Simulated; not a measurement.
Start of a relaxation of a (8,0) arsenic nanotube:

```xyz
32
Lattice="22.0000 0.0000 0.0000 0.0000 22.0000 0.0000 0.0000 0.0000 6.2527" Properties=species:S:1:pos:R:3 pbc="T T T"
As    14.8964    11.0000     4.1685
As    15.8932    13.0268     5.2106
As    16.2964    11.0000     2.0842
As    13.7552    13.7552     4.1685
As    13.0268    15.8932     5.2106
As    14.5998    12.4911     1.0421
As    14.7451    14.7451     2.0842
As    11.0000    14.8964     4.1685
As     8.9732    15.8932     5.2106
As    12.4911    14.5998     1.0421
As    11.0000    16.2964     2.0842
As     8.2448    13.7552     4.1685
As     6.1068    13.0268     5.2106
As     9.5089    14.5998     1.0421
As     7.2549    14.7451     2.0842
As     7.1036    11.0000     4.1685
As     6.1068     8.9732     5.2106
As     7.4002    12.4911     1.0421
As     5.7036    11.0000     2.0842
As     8.2448     8.2448     4.1685
As     8.9732     6.1068     5.2106
As     7.4002     9.5089     1.0421
As     7.2549     7.2549     2.0842
As    11.0000     7.1036     4.1685
As    13.0268     6.1068     5.2106
As     9.5089     7.4002     1.0421
As    11.0000     5.7036     2.0842
As    13.7552     8.2448     4.1685
As    15.8932     8.9732     5.2106
As    12.4911     7.4002     1.0421
As    14.7451     7.2549     2.0842
As    14.5998     9.5089     1.0421
```

Computed with PBE (plane waves to 420 eV, PAW). Mesh 1×1×6. No spin polarisation. It repeats along c; a and b span vacuum. A hypothetical model, rolled from the flat sheet. Values not marked SOC lack spin–orbit coupling. Fermi–Dirac width 0.02 eV. Atoms and the period are free.

Task: What does it relax into, and how much energy is released?

Result: The free energy falls by 0.506 eV a period.

```xyz
32
Lattice="22.0000 0.0000 0.0000 0.0000 22.0000 0.0000 0.0000 0.0000 6.2242" Properties=species:S:1:pos:R:3 pbc="T T T"
As    15.0731    11.0000     4.1473
As    16.0520    13.0926     5.1890
As    16.4682    11.0000     2.0769
As    13.8801    13.8801     4.1473
As    13.0926    16.0520     5.1890
As    14.7630    12.5587     1.0352
As    14.8666    14.8666     2.0769
As    11.0000    15.0731     4.1473
As     8.9074    16.0520     5.1890
As    12.5587    14.7630     1.0352
As    11.0000    16.4682     2.0769
As     8.1199    13.8801     4.1473
As     5.9480    13.0926     5.1890
As     9.4413    14.7630     1.0352
As     7.1334    14.8666     2.0769
As     6.9269    11.0000     4.1473
As     5.9480     8.9074     5.1890
As     7.2370    12.5587     1.0352
As     5.5318    11.0000     2.0769
As     8.1199     8.1199     4.1473
As     8.9074     5.9480     5.1890
As     7.2370     9.4413     1.0352
As     7.1334     7.1334     2.0769
As    11.0000     6.9269     4.1473
As    13.0926     5.9480     5.1890
As     9.4413     7.2370     1.0352
As    11.0000     5.5318     2.0769
As    13.8801     8.1199     4.1473
As    16.0520     8.9074     5.1890
As    12.5587     7.2370     1.0352
As    14.8666     7.1334     2.0769
As    14.7630     9.4413     1.0352
```
